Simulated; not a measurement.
H on the 1x1 (111) surface of fcc Au (the real clean face reconstructs), one in a 1x1 cell, energies for each (7.5 Å²). Energies are against ½ H2(g), without zero-point or thermal terms; each row is named by its start.

All values below come from PBE (plane waves to 420 eV, PAW).

Slab: 4 Au atoms (one a layer), 7.2 Å thick at the start under the adsorbate (thin: gaps and levels are the slab's own); k 12x12x1, smearing 0.1 eV, dipole-corrected; 2 atoms held, the rest relaxed; each run with such symmetry as its start has; no spin, no spin-orbit, no U, no dispersion correction.

A negative adsorption energy means that the adsorbate is more stable on the surface than in its reference. Heights count from the host atoms within 0.3 Å of the top one.

| starting site | E_ads (eV) | height (Å) | nearest host atom (Å) | bonded to | Δ work function (eV) | lateral drift (Å) |
|---|---|---|---|---|---|---|
| top Au | 0.52 | 1.59 | Au 1.59 | Au | -0.24 | 0.0 |
| hollow Au-Au-Au over Au at depth 2.4 Å | 0.27 | 0.83 | Au 1.89 | 3 Au | -0.53 | 0.0 |
| hollow Au-Au-Au over Au at depth 4.8 Å | 0.26 | 0.82 | Au 1.89 | 3 Au | -0.56 | 0.0 |
| bridge Au-Au (span 2.9 Å) | 0.26 | 0.82 | Au 1.88 | 3 Au | -0.56 | 0.9 |
